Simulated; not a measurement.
PBE against r2SCAN: CdSe, Cd → Cu

Base system: CdSe in the wurtzite structure (space group P6_3mc, No. 186; a = 4.383 Å, c = 7.155 Å).

(Cell as relaxed with PBE.)

Levels (PAW, earlier PAW set): PBE (420 eV, no spin-orbit coupling); r2SCAN (500 eV, without spin-orbit coupling).

Each level relaxes its own structure.

| base | PBE | r2SCAN |
|---|---|---|
| volume per atom | 29.76 Å³ | 28.86 Å³ |
| lattice parameter a | 4.383 Å | 4.340 Å |
| band gap | 0.54 eV | 1.10 eV |

Now apply this change: every Cd is replaced by Cu, then cell and atoms are relaxed.

```
quantity                 PBE  r2SCAN
-------------------  -------  ------
c/a ratio              1.734       …
lattice parameter a  3.810 Å       …
band gap                zero       …
```

### Question
Predict the r2SCAN column.

### Answer

- c/a ratio, r2SCAN: 1.742
- lattice parameter a, r2SCAN: 3.764 Å
- band gap, r2SCAN: zero

PBE's c/a ratio lies 0.008 below r2SCAN's; PBE's lattice parameter a lies 0.0469 Å above r2SCAN's (1.2 %); the two agree on the band gap. Neither level is exact; r2SCAN is the comparison here, not a measurement.

No phonon test of stability was made. As relaxed here, CuSe is a hypothetical phase, not in the database extracts checked. All final runs are without spin polarisation.
